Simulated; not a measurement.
The reference is ZrSe₂ in the CdI2 type structure (space group P-3m1, No. 164; a = 3.735 Å, c = 6.032 Å; layered, stacked along the Cartesian z axis). Axes: x lies along a and z along c of the hexagonal cell.

Level of theory: PBE-D3(BJ), no spin-orbit coupling.

For the base:

| Item | Value |
|---|---|
| Shortest interatomic distance | 2.684 Å |

Now apply this change: tensor shear ε_xz = +1.71 % (engineering shear γ = 0.0342); the atoms relax in the strained cell.

Q: Predict the new largest internal atomic displacement.

A: The largest internal atomic displacement amounts to 0.051 Å.

Q: What happens to the shortest interatomic distance?

A: The shortest interatomic distance drops by 0.003 Å, from 2.684 Å to 2.681 Å.

Q: What happens to the energy relative to the base?

A: The energy increases by 1.4 meV/atom.

Stability against distortions was not tested. The final runs are not spin-polarised.
